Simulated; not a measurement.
Cell and atoms of molten Ta18O18N18: The frame is taken from the liquid, at a set temperature of 3200 K (mean kinetic temperature of the stretch 3084 K), run with the CHGNet potential and a short-range wall. O and N atoms were pushed apart under 1.9 Å during the dynamics, to hinder bonds among them. The volume is set by the preparation, not predicted. It is a model cell: composition and starting density were chosen by hand, and all elements were melted together. Levels lie close to the Fermi energy in this frame, and no moments were tried. The stretch lasted under a few ps.

```xyz
54
Lattice="8.9915 0.0000 0.0000 0.0000 8.9915 0.0000 0.0000 0.0000 8.9915" Properties=species:S:1:pos:R:3 pbc="T T T"
Ta     8.5654     6.6816     6.6101
Ta     8.4211     1.4902     6.7428
Ta     4.6071     7.4536     2.6560
Ta     8.7190     4.7856     3.6137
Ta     4.3241     4.6938     1.0265
Ta     2.1499     7.1140     4.1070
Ta     2.3194     1.8397     6.3673
Ta     5.4456     2.0751     7.5085
Ta     5.6939     8.5734     8.9894
Ta     8.7682     7.2666     0.4062
Ta     3.3562     1.3310     2.8182
Ta     5.0763     6.5079     6.6679
Ta     0.6473     1.6913     1.6052
Ta     7.9011     8.1378     3.2229
Ta     5.4605     0.6689     5.0500
Ta     1.0816     4.9550     0.4316
Ta     6.7603     2.5414     3.4145
Ta     4.3548     4.4851     4.9446
O      2.3254     2.3908     1.5817
O      3.3025     1.3787     7.9111
O      0.9638     8.6389     4.2670
O      4.8141     0.5064     1.3461
O      0.6380     5.3879     7.4205
O      2.5577     4.3409     8.8193
O      3.7659     6.6521     7.8947
O      5.2576     3.6211     8.7641
O      7.1741     6.7998     5.2724
O      0.5498     2.6978     6.0519
O      5.4159     6.4570     0.6937
O      7.4500     0.8654     5.0500
O      0.7231     8.9116     0.9048
O      5.5347     4.5245     6.5319
O      1.0103     5.6760     5.0438
O      8.7571     3.3399     1.0013
O      6.8502     4.2915     3.1457
O      0.7898     1.6634     8.0399
N      2.9591     8.2773     2.4021
N      3.2041     3.5119     5.5490
N      1.5962     5.8320     2.4149
N      6.0482     2.6386     5.3075
N      5.4453     8.6923     6.5659
N      6.1956     8.1858     3.5866
N      1.3172     8.4880     7.6034
N      6.8923     0.9300     8.0407
N      3.5054     1.3014     4.7167
N      4.6526     2.8799     3.1384
N      3.9025     5.5680     2.6549
N      8.0550     1.3698     2.3999
N      2.0383     8.3227     6.7036
N      7.1108     8.2641     1.0121
N      0.8298     3.1804     3.4719
N      7.2432     7.2279     7.9468
N      4.1676     6.5108     4.9045
N      8.5793     5.8845     1.8230
```

All values below come from PBE, scalar-relativistic without spin-orbit coupling (plane waves to 420 eV, PAW). Sampling: the zone centre alone; Fermi-Dirac width 0.1 eV; no spin polarisation. One k-point is coarse where levels lie close to the Fermi energy, as here: forces can move by some tenths of an eV/Å on a denser mesh.

What static pressure (without the ions' kinetic part) does the frame have on this sampling and cutoff?

4.11 GPa

Give the forces on the atoms.


| atom | Fx | Fy | Fz |
|---|---|---|---|
| Ta1 | -1.34 | 1.64 | -1.33 |
| Ta2 | -3.12 | -1.49 | 1.29 |
| Ta3 | 1.35 | -3.21 | -1.98 |
| Ta4 | 5.99 | -0.95 | -1.01 |
| Ta5 | 0.06 | 1.64 | -2.36 |
| Ta6 | -1.14 | -1.20 | -1.49 |
| Ta7 | 1.80 | 1.06 | -0.41 |
| Ta8 | -0.77 | 1.50 | -0.25 |
| Ta9 | -0.33 | -2.05 | -3.44 |
| Ta10 | -1.88 | 4.86 | 0.15 |
| Ta11 | 2.36 | 0.29 | -0.59 |
| Ta12 | 1.78 | 2.35 | 1.03 |
| Ta13 | -2.62 | 2.23 | -3.73 |
| Ta14 | 3.35 | 2.73 | -1.89 |
| Ta15 | -1.02 | -2.52 | -2.24 |
| Ta16 | -6.69 | -2.30 | 2.88 |
| Ta17 | -0.91 | -2.85 | 1.11 |
| Ta18 | 8.52 | 0.74 | -7.59 |
| O19 | 4.62 | 0.96 | 0.35 |
| O20 | 2.36 | 1.56 | -1.23 |
| O21 | -0.72 | -1.95 | -0.52 |
| O22 | -1.31 | 0.84 | 1.56 |
| O23 | -0.28 | -0.78 | 3.19 |
| O24 | 7.39 | -1.20 | 0.26 |
| O25 | 0.50 | -0.13 | -0.76 |
| O26 | 0.64 | -1.80 | 0.47 |
| O27 | 1.83 | -1.40 | -0.43 |
| O28 | 1.07 | 1.92 | -2.59 |
| O29 | -2.25 | -1.06 | 2.34 |
| O30 | 2.77 | -1.29 | -1.78 |
| O31 | -0.29 | -1.93 | 0.90 |
| O32 | -0.70 | 3.67 | 0.13 |
| O33 | -1.11 | 1.32 | -1.28 |
| O34 | 1.97 | 1.70 | -2.13 |
| O35 | 0.66 | 3.81 | -0.15 |
| O36 | -0.06 | -0.03 | 1.32 |
| N37 | -0.50 | 0.32 | 1.91 |
| N38 | -8.43 | -5.55 | 5.41 |
| N39 | -0.61 | 0.17 | -0.32 |
| N40 | -1.14 | -0.42 | 1.67 |
| N41 | -1.78 | -0.94 | 2.14 |
| N42 | -4.32 | 1.57 | 1.63 |
| N43 | 0.23 | -2.18 | -1.56 |
| N44 | 0.04 | 3.17 | 0.39 |
| N45 | -1.63 | -2.15 | 1.38 |
| N46 | 1.74 | 0.06 | -1.99 |
| N47 | -0.50 | -0.28 | 1.58 |
| N48 | -5.37 | -2.96 | 3.96 |
| N49 | 0.08 | -0.14 | 0.04 |
| N50 | 4.21 | -0.83 | 6.09 |
| N51 | -3.49 | 1.66 | -0.09 |
| N52 | 1.74 | -2.24 | -2.18 |
| N53 | -1.68 | 2.41 | 0.86 |
| N54 | -1.07 | 1.66 | 1.26 |
(forces in eV/Å)
